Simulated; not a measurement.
## A computed series for CdI2: pressure series

The reference is CdI2 in the CdI2 type structure (space group P-3m1, No. 164; layered, stacked along the Cartesian z axis).

```
CELL_PARAMETERS angstrom
      4.15270     0.00000     0.00000
     -2.07635     3.59635     0.00000
      0.00000     0.00000     6.55084
ATOMIC_POSITIONS crystal
  Cd 0.00000 0.00000 0.00000
  I  0.66667 0.33333 0.26119
  I  0.33333 0.66667 0.73881
```

Cell and atoms are relaxed at each pressure.

Level of theory: PBEsol-D3(BJ) (plane waves to 420 eV, PAW, no spin-orbit coupling).

Notes on the quantities. enthalpy: H = E + PV relative to the base's energy.

```json
[
 {"case": "base", "gap character": "indirect, K–Γ (77 % along) → k = (0, 0.444, -0.400) in the run's primitive reciprocal basis", "enthalpy": "–", "band gap": "2.17 eV", "volume per atom": "32.61 Å³"},
 {"case": "pressure −1 GPa", "gap character": "indirect, k = (0, 0.111, 0.200) in the run's primitive reciprocal basis → k = (0, 0.444, -0.400) in the run's primitive reciprocal basis", "enthalpy": "-0.21 eV/atom", "band gap": "2.25 eV", "volume per atom": "34.40 Å³"},
 {"case": "pressure 0.3 GPa", "gap character": "indirect, K–Γ (77 % along) → k = (0, 0.444, -0.400) in the run's primitive reciprocal basis", "enthalpy": "+0.06 eV/atom", "band gap": "2.15 eV", "volume per atom": "32.22 Å³"},
 {"case": "pressure 0.7 GPa", "gap character": "indirect, K–Γ (77 % along) → k = (0, 0.444, -0.400) in the run's primitive reciprocal basis", "enthalpy": "+0.14 eV/atom", "band gap": "2.11 eV", "volume per atom": "31.77 Å³"},
 {"case": "pressure 1.5 GPa", "gap character": "indirect, K–Γ (77 % along) → k = (0, 0.444, -0.400) in the run's primitive reciprocal basis", "enthalpy": "+0.30 eV/atom", "band gap": "2.06 eV", "volume per atom": "30.99 Å³"},
 {"case": "pressure 3 GPa", "gap character": "indirect, K–Γ (77 % along) → K", "enthalpy": "+0.58 eV/atom", "band gap": "1.94 eV", "volume per atom": "29.84 Å³"},
 {"case": "pressure 5 GPa", "gap character": "indirect, K–Γ (79 % along) → K", "enthalpy": "+0.95 eV/atom", "band gap": "1.76 eV", "volume per atom": "28.65 Å³"},
 {"case": "pressure 7.5 GPa", "gap character": "indirect, K–Γ (79 % along) → K", "enthalpy": "+1.38 eV/atom", "band gap": "1.57 eV", "volume per atom": "27.48 Å³"},
 {"case": "pressure 10 GPa", "gap character": "indirect, K–Γ (79 % along) → K", "enthalpy": "+1.81 eV/atom", "band gap": "1.41 eV", "volume per atom": "26.52 Å³"}
]
```

Spin-orbit coupling, missing from the scalar runs, can matter with I. Load acts through the strain it causes; cell and atoms are relaxed under it. Whether these cells are dynamically stable was not tested. No other phases were tried under pressure.

The program is an electronic-structure code.
